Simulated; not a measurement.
Start of a relaxation of (HgS)6/(HgSe)6 zinc blende (001) superlattice on HgS (HgS held in this type, which need not be the stable form):

```
CELL_PARAMETERS angstrom
      4.23747     0.00000     0.00000
      0.00000     4.23747     0.00000
      0.00000     0.00000    37.31219
ATOMIC_POSITIONS crystal
  Hg 0.00000 0.00000 0.00000
  S  0.50000 0.00000 0.04013
  Hg 0.50000 0.50000 0.08027
  S  0.00000 0.50000 0.12040
  Hg 0.00000 0.00000 0.16054
  S  0.50000 0.00000 0.20067
  Hg 0.50000 0.50000 0.24080
  S  0.00000 0.50000 0.28094
  Hg 0.00000 0.00000 0.32107
  S  0.50000 0.00000 0.36121
  Hg 0.50000 0.50000 0.40134
  S  0.00000 0.50000 0.44148
  Hg 0.00000 0.00000 0.48161
  Se 0.50000 0.00000 0.52481
  Hg 0.50000 0.50000 0.56801
  Se 0.00000 0.50000 0.61121
  Hg 0.00000 0.00000 0.65441
  Se 0.50000 0.00000 0.69761
  Hg 0.50000 0.50000 0.74080
  Se 0.00000 0.50000 0.78400
  Hg 0.00000 0.00000 0.82720
  Se 0.50000 0.00000 0.87040
  Hg 0.50000 0.50000 0.91360
  Se 0.00000 0.50000 0.95680
```

The numbers are results of PBE (plane waves to 420 eV, PAW), not measurements. No spin–orbit coupling. Its k-point mesh 7×7×1, Fermi–Dirac width 0.01 eV.

Held fixed: cell quantities a, b, angles; free forces relaxed under 0.02 eV/Å.

### Question
What does it relax into, and how much energy is released?

### Answer
The energy falls by 0.060 eV, and the end has space group P-4m2, which the start had and the run cannot lower.

```
CELL_PARAMETERS angstrom
      4.23747     0.00000     0.00000
      0.00000     4.23747     0.00000
      0.00000     0.00000    37.88516
ATOMIC_POSITIONS crystal
  Hg 0.00000 0.00000 0.00344
  S  0.50000 0.00000 0.04299
  Hg 0.50000 0.50000 0.08272
  S  0.00000 0.50000 0.12220
  Hg 0.00000 0.00000 0.16178
  S  0.50000 0.00000 0.20128
  Hg 0.50000 0.50000 0.24080
  S  0.00000 0.50000 0.28033
  Hg 0.00000 0.00000 0.31983
  S  0.50000 0.00000 0.35941
  Hg 0.50000 0.50000 0.39889
  S  0.00000 0.50000 0.43862
  Hg 0.00000 0.00000 0.47817
  Se 0.50000 0.00000 0.52199
  Hg 0.50000 0.50000 0.56558
  Se 0.00000 0.50000 0.60944
  Hg 0.00000 0.00000 0.65317
  Se 0.50000 0.00000 0.69701
  Hg 0.50000 0.50000 0.74080
  Se 0.00000 0.50000 0.78460
  Hg 0.00000 0.00000 0.82844
  Se 0.50000 0.00000 0.87216
  Hg 0.50000 0.50000 0.91603
  Se 0.00000 0.50000 0.95962
```
